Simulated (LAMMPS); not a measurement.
System: a symmetric tilt boundary about [11-2] in Ni (fcc), boundary plane (714) of one grain on (174) of the other.

All values are model results, not measurements: classical force field (static), pair style eam, the elements' _smf7.eam files (smf7) (LAMMPS).

```
Property                                                Value
------------------------------------  -----------------------
boundary energy (lowest found)                      1.41 J/m²
excess volume                                          0.31 Å
Σ                                                          11
rotation about the axis                               62.96 °
disorientation (full cubic symmetry)                  50.48 °
largest excess energy of an atom                      0.36 eV
lattice constant at 0 K                               3.520 Å
cost                                  roughly 40 core-seconds
```

Potential: the _smf7.eam files of the LAMMPS distribution; the Cu file's header cites Foiles, Phys Rev B 32, 7685 (1985).
